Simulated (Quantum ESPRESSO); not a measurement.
Input and output of a self-consistent single point for a (110) slab of Mo3Si (cut from a parent of space group no. 223; 16 atoms in the cell) (Quantum ESPRESSO).

Level of theory: PBE, GBRV 1.5 ultrasoft (PBE) pseudopotentials (plane waves; Quantum ESPRESSO).

```
CELL_PARAMETERS angstrom
      4.83817     0.00000     0.00000
      0.00000     6.84220     0.00000
      0.00000     0.00000    16.05110
ATOMIC_POSITIONS crystal
  Si 0.50000 0.36799 0.41922
  Si 0.00000 0.86799 0.41922
  Si 0.50000 0.86799 0.63464
  Si 0.00000 0.36799 0.63464
  Mo 0.50000 0.99299 0.36536
  Mo 0.00000 0.49299 0.47308
  Mo 0.00000 0.24299 0.36536
  Mo 0.50000 0.74299 0.47308
  Mo 0.25000 0.61799 0.31150
  Mo 0.75000 0.61799 0.31150
  Mo 0.50000 0.49299 0.58078
  Mo 0.00000 0.99299 0.68849
  Mo 0.00000 0.74299 0.58078
  Mo 0.50000 0.24299 0.68849
  Mo 0.25000 0.11799 0.52693
  Mo 0.75000 0.11799 0.52693
```

Reference input (self-consistent single point, DFT, PBE, plane waves, GBRV 1.5 ultrasoft (PBE) pseudopotentials): ecutwfc = 40 Ry; ecutrho = 320 Ry; occupations = smearing; smearing = cold; degauss = 0.0073499 Ry; mixing_mode = local-TF; potentials = {Si: si_pbe_v1.uspp.F.UPF, Mo: mo_pbe_v1.uspp.F.UPF}; K_POINTS = automatic 4 3 1 0 0 0; tefield = true; dipfield = true; edir = 3; emaxpos = 0.97. This run's input differs from it in these lines:

```diff
@@ -52,3 +52,3 @@
 K_POINTS {automatic}
-4 3 1  0 0 0
+5 4 1  0 0 0
```

Log, with long lists cut:

```
     Self-consistent Calculation

     iteration #  1     ecut=    40.00 Ry     beta= 0.20

     negative rho (up, down):  9.982E-05 0.000E+00

     Adding external electric field

     Computed dipole along edir(3) :
        Dipole                0.0216 Ry au,          0.0549 Debye
        Dipole field          0.0001 Ry au,

        Potential amp.       -0.0044 Ry
        Total length         28.8156 bohr

     total energy              =   -1710.35493278 Ry
     estimated scf accuracy    <       7.99481765 Ry

     iteration #  2     ecut=    40.00 Ry     beta= 0.20

     negative rho (up, down):  2.392E-07 0.000E+00

   [... lines left out ...]
        Dipole field          0.0012 Ry au,

        Potential amp.       -0.0716 Ry
        Total length         28.8156 bohr

     total energy              =   -1709.84182640 Ry
     estimated scf accuracy    <          2.2E-10 Ry

     iteration # 31     ecut=    40.00 Ry     beta= 0.20

     negative rho (up, down):  1.751E-03 0.000E+00

     Adding external electric field

     Computed dipole along edir(3) :
        Dipole                0.3546 Ry au,          0.9013 Debye
        Dipole field          0.0012 Ry au,

        Potential amp.       -0.0716 Ry
        Total length         28.8156 bohr
     End of self-consistent calculation

     the Fermi energy is     6.4829 ev

!    total energy              =   -1709.84182640 Ry
     estimated scf accuracy    <          9.1E-11 Ry
     smearing contrib. (-TS)   =      -0.00052305 Ry
     internal energy E=F+TS    =   -1709.84130335 Ry

     electric field correction =       0.00044066 Ry

     convergence has been achieved in  31 iterations

     negative rho (up, down):  1.751E-03 0.000E+00

     Forces acting on atoms (cartesian axes, Ry/au):

     atom    1 type  1   force =     0.00000001   -0.00891363   -0.03615850
     atom    2 type  1   force =     0.00000000    0.00891507   -0.03616676
     atom    3 type  1   force =     0.00000000    0.01569058    0.02025130
     atom    4 type  1   force =    -0.00000000   -0.01569184    0.02025417
   [... lines left out ...]
     atom   13 type  2   force =    -0.00000000    0.05474953    0.05007903
     atom   14 type  2   force =    -0.00000001   -0.04232038   -0.06343385
     atom   15 type  2   force =    -0.00000210   -0.00001721    0.00697671
     atom   16 type  2   force =     0.00000212   -0.00001720    0.00697672

     Total force =     0.196804     Total SCF correction =     0.000055

   JOB DONE.
```

The run converged in 31 iterations. Against the reference run the free energy drops by 17.5 meV/atom and the largest force goes from 2.085 to 1.961 eV/Å.

The starting cell has typed, rounded lattice constants, without a prior relaxation at this level. The slab is cut from that crystal, and its faces are unrelaxed. Its lattice was rescaled in the plane by a random factor within 2.5 % of one. Spin polarisation is off. Forces in this geometry exceed 1 eV/Å.

Cost on one core of a shared machine: roughly 10 min.
